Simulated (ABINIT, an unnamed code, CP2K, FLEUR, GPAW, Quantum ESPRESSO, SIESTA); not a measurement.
**Code comparison for BaC2 (C2/c, 6 atoms in the cell)**

Self-consistent single point.

```yaml
crystal:
  lattice:
    - [3.77493, -2.35399, 0.00000]
    - [3.77493, 2.35399, 0.00000]
    - [-2.83915, 0.00000, 7.71389]
  atoms:
    - { symbol: Ba, position: [0.81021, 0.18979, 0.25000] }
    - { symbol: Ba, position: [0.18979, 0.81021, 0.75000] }
    - { symbol: C, position: [0.58597, 0.89327, 0.44553] }
    - { symbol: C, position: [0.41403, 0.10673, 0.55447] }
    - { symbol: C, position: [0.10673, 0.41403, 0.05447] }
    - { symbol: C, position: [0.89327, 0.58597, 0.94553] }
```

All programs got the same cell, k-point mesh and kind of occupations (in the unnamed code's words: kpoints.mp_grid.grid = 5 5 3; scf.occupations.method = fermi_dirac; scf.occupations.width = 0.05 eV); potentials, basis and cutoffs are each program's usual ones.

```tsv
code	model	pressure (GPa)	largest force (eV/Å)	gap on the mesh (eV)	k-points	cutoff
SIESTA	GGA PBEsol, numerical atomic orbitals DZP, PseudoDojo PBEsol standard norm-conserving potentials (rewritten from UPF to PSML)	4.04	3.574	3.712	38	grid 350 Ry
CP2K	PBEsol, GPW, DZVP-MOLOPT-SR-GTH basis, GTH-PBE potentials (GTH_POTENTIALS)	1.32	1.758	2.164	38	grid 500 Ry
unnamed code	PBEsol, PAW files made with PBE	0.36	1.240	2.215	24	default
FLEUR	PBEsol, all-electron FLAPW (FLEUR), scalar-relativistic valence	–	1.523	2.196	24	Kmax 4.8 1/bohr
Quantum ESPRESSO	PBEsol, GBRV 1.5 ultrasoft (PBESOL) pseudopotentials	0.90	1.533	2.201	24	40 Ry
GPAW	PBEsol, GPAW PAW datasets PBEsol (made by gpaw-setup)	–	1.292	2.193	24	900 eV
ABINIT	PBEsol, PAW (JTH v2.0 PBE PAW, files made for PBE)	1.14	1.355	2.197	24	571 eV
```

Size of the force on each atom (eV/Å): Sizes of forces hide their directions.

```json
[
 {"code": "SIESTA", "Ba1": "0.176", "Ba2": "0.176", "C3": "3.574", "C4": "3.574", "C5": "3.574", "C6": "3.574"},
 {"code": "CP2K", "Ba1": "0.000", "Ba2": "0.000", "C3": "1.758", "C4": "1.758", "C5": "1.758", "C6": "1.758"},
 {"code": "unnamed code", "Ba1": "0.027", "Ba2": "0.027", "C3": "1.240", "C4": "1.240", "C5": "1.240", "C6": "1.240"},
 {"code": "FLEUR", "Ba1": "0.020", "Ba2": "0.020", "C3": "1.523", "C4": "1.523", "C5": "1.523", "C6": "1.523"},
 {"code": "Quantum ESPRESSO", "Ba1": "0.028", "Ba2": "0.028", "C3": "1.533", "C4": "1.533", "C5": "1.533", "C6": "1.533"},
 {"code": "GPAW", "Ba1": "0.037", "Ba2": "0.037", "C3": "1.292", "C4": "1.292", "C5": "1.292", "C6": "1.292"},
 {"code": "ABINIT", "Ba1": "0.035", "Ba2": "0.035", "C3": "1.355", "C4": "1.355", "C5": "1.355", "C6": "1.355"}
]
```

A dash marks a value that a program does not give, or that is left out as unsure.

Gaps are read on the mesh. Another mesh or the band path gives a smaller gap, so these values are not converged in the mesh.

The spread over the programs that give each value: pressure within 3.68 GPa; largest force within 2.334 eV/Å; gap on the mesh within 1.548 eV.

The starting cell comes from a database of computed structures (which also holds hypothetical and non-ambient phases and stackings), without a prior relaxation at this level. Its lattice was rescaled by a random factor within 2.5 % of one. On the unnamed code's run: In the base run, forces exceed 1 eV/Å. Another mesh or the band path of this cell gives a smaller gap, so this value is not converged in the mesh.

Problem. Why do the programs differ, and what cannot be compared?

Solution. Differences of this kind can come from the potentials, where these differ, and from what each basis and cutoff leave unconverged. The zero of total energies and Fermi levels follows the potentials and each program's conventions, so they are not compared here. SIESTA and CP2K use small atom-centred bases, whose incompleteness enters pressures, forces and empty levels differently from a plane-wave cutoff. SIESTA's basis for Ba here has 5s, 5p, 6s and 6p orbitals but no 5d, which the low empty states of barium compounds need, so its gap is an artefact of the basis. FLEUR treats all electrons, but the usual bases taken here (sphere radii, linearisation, local orbitals, empty states) were not tested for convergence, so the values are no reference for the others. The unnamed code's pressure is given at a fixed set of plane waves, as the other plane-wave codes print theirs; with its correction for the finite basis it is 0.47 GPa. The pressure of GPAW is left out: its cutoff lies under the one at which its stress was checked. The programs reduce the same mesh by symmetry to different extents, which changes the work and not the result. In the pressure, SIESTA (by 3.14) lies more than 1 GPa from the median of the plane-wave programs. In the gap, SIESTA (by 1.513) lies more than 0.12 eV from the median of the plane-wave programs. In the force vectors, SIESTA (by 2.253), CP2K (by 0.437), the unnamed code (by 0.084), FLEUR (by 0.201) and Quantum ESPRESSO (by 0.210) lie more than 0.08 eV/Å from the median of the plane-wave programs.

The unnamed code is a first-principles code.

Keys are those of the unnamed code.
